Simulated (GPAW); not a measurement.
# A short convergence ladder for InN (P3m1, 4 atoms in the cell)

```
InN
1.0
    1.76115    -3.05040     0.00000
    1.76115     3.05040     0.00000
    0.00000     0.00000     5.67150
In N
2 2
Direct
  0.66667   0.33333   0.50882
  0.33333   0.66667   0.00000
  0.66667   0.33333   0.87900
  0.33333   0.66667   0.37900
```

Base method: PBE, GPAW PAW datasets PBE (gpaw-data 1.0.1) (plane waves; GPAW 25.7.0).

Base settings: mode = pw; ecut = 900 eV; xc = PBE; kpts = 3 3 2; mesh shift (steps) = 0 0 0; occupations.name = fermi-dirac; occupations.width = 0.05 eV; nbands = -4; convergence.forces = 0.001 eV/Å; convergence.bands = -2.

Core times come from one kind of shared machine, to one figure; runs under 30 s give none.

**The relaxed cell against the cutoff**

On InN (P6_3mc, 4 atoms in the cell): atoms on their sites.

In this ladder: nbands = -8; convergence.bands = default; convergence.density = 1e-05 e/electron; optimizer = BFGS; fmax = 0.05 eV/Å.

The mesh stays at the base's, so the ladder's end is converged at best in this setting alone.

Only quantities that move along the ladder and can be compared are tabulated.

```csv
ecut,relaxed volume (Å³/atom),relaxation steps,core time / last (rough)
450 eV,14.075,3,0.3
540 eV,15.158,2,–
630 eV,15.704,2,0.3
765 eV,15.967,2,0.3
900 eV,16.029,2,0.3
1080 eV,16.037,2,0.5
1350 eV,16.044,2,0.5
1800 eV,16.040,2,1
```

Coarsest ecut that holds the relaxed volume within 0.032 Å³/atom of the last step, with all finer ones: 900 eV, at about 0.3 of the last step's time; the step before is off by 0.074 Å³/atom.

At the lowest cutoff the cell relaxes to a volume 12 % smaller than at the highest.

On the base run: the starting cell has typed, rounded lattice constants, without a prior relaxation at this level. Its lattice was rescaled by up to half a per cent. One atom was moved a little off its site on purpose. The run gives no clean gap (levels at the Fermi energy touch, overlap or are partly filled at this smearing), which alone does not show that the compound is a metal. Without a gap this mesh is coarse (it stands for a supercell whose shortest vector is 11 Å).
